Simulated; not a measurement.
The reference is SnSe2 in the CdI2 type structure (space group P-3m1, No. 164; layered, stacked along the Cartesian z axis).

```cif
data_Se2Sn
_chemical_formula_sum 'Sn1 Se2'
_space_group_name_H-M_alt 'P-3m1'
_space_group_IT_number 164
_space_group_name_Hall '-P 3 2"'
_cell_length_a 3.82584
_cell_length_b 3.82584
_cell_length_c 6.23092
_cell_angle_alpha 90.000
_cell_angle_beta 90.000
_cell_angle_gamma 120.000
loop_
_atom_site_label
_atom_site_type_symbol
_atom_site_symmetry_multiplicity
_atom_site_Wyckoff_symbol
_atom_site_fract_x
_atom_site_fract_y
_atom_site_fract_z
_atom_site_occupancy
Sn1 Sn 1 a 0.00000 0.00000 0.00000 1
Se1 Se 2 d 0.33333 0.66667 0.25294 1
```

The other end (x = 1) is SnO2 in the CdI2 type structure (space group P-3m1, No. 164; a hypothetical phase, not in the database extracts checked; layered, stacked along the Cartesian z axis): 13.16 Å³/atom, gap 2.52 eV; this end may not be an ambient phase.

Method: r2SCAN+rVV10, no SOC.

Before the change:

| Quantity | Value |
|---|---|
| Band gap | 0.94 eV |
| Volume per atom | 26.33 Å³ |

Perturbation: a fraction x = 0.375 of the Se sites is given to O, ordered in a cell of 12 atoms (starting symmetry P1) and fully relaxed.

Tabulated Pauling electronegativity and covalent radius: Se 2.55, 1.20 Å; O 3.44, 0.66 Å.

Starting cell:

```
CELL_PARAMETERS angstrom
      0.00000     6.18345     0.00000
     -1.78501    -3.09172     5.81428
      7.14003     0.00000     0.00000
ATOMIC_POSITIONS crystal
  Sn 0.00000 0.00000 0.00000
  Sn 0.00000 0.00000 0.50000
  Sn 0.50000 0.00000 0.25000
  Sn 0.50000 0.00000 0.75000
  O  0.45980 0.25294 0.06323
  Se 0.45980 0.25294 0.56323
  Se 0.95980 0.25294 0.31323
  O  0.95980 0.25294 0.81323
  Se 0.54020 0.74706 0.43677
  Se 0.54020 0.74706 0.93677
  O  0.04020 0.74706 0.68677
  Se 0.04020 0.74706 0.18677
```

### Question
How does this affect the band gap?

### Answer
The band gap grows by 0.28 eV, from 0.94 eV to 1.22 eV.

### Question
Estimate the effect on the gap character.

### Answer
The gap character (in this cell's own zone, which can be folded) comes out as indirect, Y → Γ.

### Question
What does the calculation give for the mean first-shell distances after the change?

### Answer
The mean first-shell distances is Se–Sn 2.684 Å (end compound 2.713 Å), O–Sn 2.138 Å (end compound 2.090 Å).

### Question
What happens to the mixing energy?

### Answer
The mixing energy is +82 meV/atom (against an end that may be hypothetical).

### Question
What happens to the volume per atom?

### Answer
The volume per atom drops by 3.52 Å³, from 26.33 Å³ to 22.81 Å³.

These are small ordered cells, not random alloys; other orderings at the same x differ. Whether these cells are dynamically stable was not tested. k-point labels follow each cell's own Brillouin zone.
